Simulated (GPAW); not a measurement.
# GPAW run on GeO2 (P1, 6 atoms in the cell): self-consistent single point

Method: PBE, LCAO dzp, GPAW PAW datasets PBE (gpaw-data 1.0.1) (GPAW).

Input:

```python
from ase import Atoms
from ase.dft.kpoints import monkhorst_pack
from gpaw import GPAW

atoms = Atoms(['Ge', 'Ge', 'O', 'O', 'O', 'O'],
              cell=[[4.412420, 0.000000, 0.000000],
                    [0.000000, 4.412420, 0.000000],
                    [0.000000, 0.000000, 2.876510]],
              scaled_positions=[[0.501288, 0.498081, 0.497007],
                                [0.003617, 0.005986, 0.004878],
                                [0.696022, 0.696567, 0.004331],
                                [0.295161, 0.303032, -0.002007],
                                [0.811682, 0.195227, 0.500408],
                                [0.192230, 0.801107, 0.495384]],
              pbc=True)

calc = GPAW(mode='lcao',
            h=0.2,
            basis='dzp',
            xc='PBE',
            kpts=monkhorst_pack((3, 3, 5)) + [0.5 / 3, 0.5 / 3, 0.5 / 5],
            occupations={'name': 'fixed-uniform'},
            convergence={'forces': 0.001},
            symmetry={'symmorphic': False, 'tolerance': 0.0005},
            maxiter=120)

atoms.calc = calc

energy = atoms.get_potential_energy()
print('Energy (eV):', round(energy, 6))
forces = atoms.get_forces()
print('Forces (eV/Ang):')
print(forces.round(5))
```

Output, abridged:

```
Input parameters:
  basis: dzp
  convergence: {forces: 0.001}
  h: 0.2
  kpts: [[-0.16666667 -0.16666667 -0.3       ],
         [-0.16666667 -0.16666667 -0.1       ],
         [-0.16666667 -0.16666667  0.1       ],
         ...,
         [ 0.5         0.5         0.1       ],
         [ 0.5         0.5         0.3       ],
         [ 0.5         0.5         0.5       ]]
  maxiter: 120
  mode: lcao
  occupations: {name: fixed-uniform}
  symmetry: {symmorphic: False,
             tolerance: 0.0005}
  xc: PBE

species:
  Ge:
    name: Germanium
    Z: 32.0
    valence: 4
    core: 28
    charge: 0.0
    file: Ge.PBE.gz

    # LCAO basis set for Ge:
    #   Name: dzp
    #   File: Ge.dzp.basis.gz
    #   Number of radial functions: 5
    #   Number of spherical harmonics: 13
    #     l=0, rc=6.6406 Bohr: 4s-sz confined orbital
    #     l=1, rc=8.9688 Bohr: 4p-sz confined orbital
    #     l=0, rc=3.7500 Bohr: 4s-dz split-valence wave
    #     l=1, rc=5.3281 Bohr: 4p-dz split-valence wave
    #     l=2, rc=8.9688 Bohr: d-type Gaussian polarization
    #   Number of RI-basis functions 0

  O:
    name: Oxygen
    Z: 8.0
    valence: 6
    core: 2
    charge: 0.0
    file: O.PBE.gz

    # LCAO basis set for O:
    #   Name: dzp
    #   File: O.dzp.basis.gz
    #   Number of radial functions: 5
    #   Number of spherical harmonics: 13
    #     l=0, rc=4.3438 Bohr: 2s-sz confined orbital
    #     l=1, rc=5.3906 Bohr: 2p-sz confined orbital
    #     l=0, rc=2.2969 Bohr: 2s-dz split-valence wave
    #     l=1, rc=2.8906 Bohr: 2p-dz split-valence wave
    #     l=2, rc=5.3906 Bohr: d-type Gaussian polarization
    #   Number of RI-basis functions 0

Reference energy: -122358.684910  # eV

Spin-paired calculation

Convergence criteria:
 Maximum [total energy] change in last 3 cyles: 0.0005 eV / valence electron
 Maximum integral of absolute [dens]ity change: 0.0001 electrons / valence electron
 Maximum integral of absolute [eigenst]ate change: 4e-08 eV^2 / valence electron
 Maximum change in the atomic [forces] across last 2 cycles: 0.001 eV/Ang OR
Maximum error relative to the maximum force is below inf
 Maximum number of scf [iter]ations: 120

Symmetries present (total): 1
Symmetries with fractional translations: 0
45 k-points: 3 x 3 x 5 Monkhorst-Pack grid + [1/6,1/6,1/10]
23 k-points in the irreducible part of the Brillouin zone
       k-points in crystal coordinates                weights
   0:     0.16666667   -0.16666667   -0.30000000          2/45
   1:     0.16666667   -0.16666667   -0.10000000          2/45
   2:     0.16666667   -0.16666667    0.10000000          2/45
   [... 7 lines left out ...]
          ...
  22:     0.50000000    0.50000000    0.50000000          1/45

Wave functions: LCAO
  Diagonalizer: Serial LAPACK
  Atomic Correction: dense with blas
  Data-type: complex

Occupation numbers: # Uniform distribution of occupation numbers

Eigensolver
   LCAO using direct dense diagonalizer

Densities:
  Coarse grid: 24*24*16 grid
  Fine grid: 48*48*32 grid
  Total Charge: 0.000000

Density mixing:
  Method: separate
  Backend: pulay
  Linear mixing parameter: 0.05
  old densities: 5
  Damping of long wavelength oscillations: 50

Hamiltonian:
  XC and Coulomb potentials evaluated on a 48*48*32 grid
  Interpolation: tri-quintic (5. degree polynomial)
  Poisson solver: FastPoissonSolver using
    Stencil: 6*3+1=19 point O(h^6) finite-difference Laplacian
    FFT axes: [np.int64(0), np.int64(1), np.int64(2)]
    FST axes: []

XC parameters: PBE with 2 nearest neighbor stencil

Number of atoms: 6
Number of atomic orbitals: 78
Number of bands in calculation: 24
Number of valence electrons: 32
Bands to converge: occupied

Density initialized from atomic densities
Positions:
   0 Ge     2.211893    2.197743    1.429646    ( 0.0000,  0.0000,  0.0000)
   1 Ge     0.015960    0.026413    0.014032    ( 0.0000,  0.0000,  0.0000)
   2 O      3.071141    3.073546    0.012458    ( 0.0000,  0.0000,  0.0000)
   3 O      1.302374    1.337104   -0.005773    ( 0.0000,  0.0000,  0.0000)
   4 O      3.581482    0.861424    1.439429    ( 0.0000,  0.0000,  0.0000)
   5 O      0.848199    3.534821    1.424977    ( 0.0000,  0.0000,  0.0000)

Unit cell:
           periodic     x           y           z      points  spacing
  1. axis:    yes    4.412420    0.000000    0.000000    24     0.1839
  2. axis:    yes    0.000000    4.412420    0.000000    24     0.1839
  3. axis:    yes    0.000000    0.000000    2.876510    16     0.1798

  Lengths:   4.412420   4.412420   2.876510
  Angles:   90.000000  90.000000  90.000000

Effective grid spacing dv^(1/3) = 0.1825

     iter     time        total  log10-change:
                         energy   eigst   dens  force
iter:   1 --:--:--   -39.871117        c
iter:   2 --:--:--   -38.927554        c -0.81
iter:   3 --:--:--   -35.954774        c -0.86
iter:   4 --:--:--   -36.095738        c -1.32
iter:   5 --:--:--   -35.855506        c -1.39
iter:   6 --:--:--   -35.854211        c -2.31
iter:   7 --:--:--   -35.854547c       c -2.46
iter:   8 --:--:--   -35.851808c       c -2.42
iter:   9 --:--:--   -35.851802c       c -3.40
iter:  10 --:--:--   -35.851776c       c -3.44
iter:  11 --:--:--   -35.851775c       c -3.98
iter:  12 --:--:--   -35.851775c       c -3.99
iter:  13 --:--:--   -35.851774c       c -4.02c
iter:  14 --:--:--   -35.851774c       c -4.75c -3.58c

Converged after 14 iterations.

Dipole moment: (-1.629556, -2.104853, -3.665754) |e|*Ang

Energy contributions relative to reference atoms: (reference = -122358.684910)

Kinetic:       +100.482376
Potential:      -86.327425
External:        +0.000000
XC:             -51.222085
Entropy (-ST):   +0.000000
Local:           +1.215360
SIC:             +0.000000
--------------------------
Free energy:    -35.851774
Extrapolated:   -35.851774

Showing only first 2 kpts
 Kpt  Band  Eigenvalues  Occupancy
  0    14      6.28290    2.00000
  0    15      6.75778    2.00000
  0    16     12.25688    0.00000
  0    17     14.37382    0.00000

  1    14      6.62125    2.00000
  1    15      7.25967    2.00000
  1    16     10.59839    0.00000
  1    17     13.70231    0.00000

Fermi level: 8.91306

Gap: 3.293 eV
Transition (v -> c):
  (s=0, k=6, n=15, [0.17, 0.17, -0.10]) -> (s=0, k=7, n=16, [0.17, 0.17, 0.10])
Direct/indirect transitions are different
Direct gap: 3.294 eV
Transition at: (s=0, k=7, n=15, [0.17, 0.17, 0.10])
Energy (eV): -35.851774

Forces in eV/Ang:
  0 Ge   -0.07681    0.24773    0.25069
  1 Ge   -0.24740   -1.27057   -0.47754
  2 O    -0.27537   -0.25641   -0.37276
  3 O     1.29511    0.87349   -0.04432
  4 O    -0.83032    0.50966    0.19498
  5 O     0.18225   -0.09805    0.42364
```

The run converged in 14 iterations.

The starting cell comes from a database of computed structures (which also holds hypothetical and non-ambient phases and stackings), without a prior relaxation at this level. Its atoms were displaced at random from the sites of space group no. 136. Values carry the incompleteness of an atom-centred basis. Forces in this geometry exceed 1 eV/Å.

Cost on one core of a shared machine: roughly 3 min.
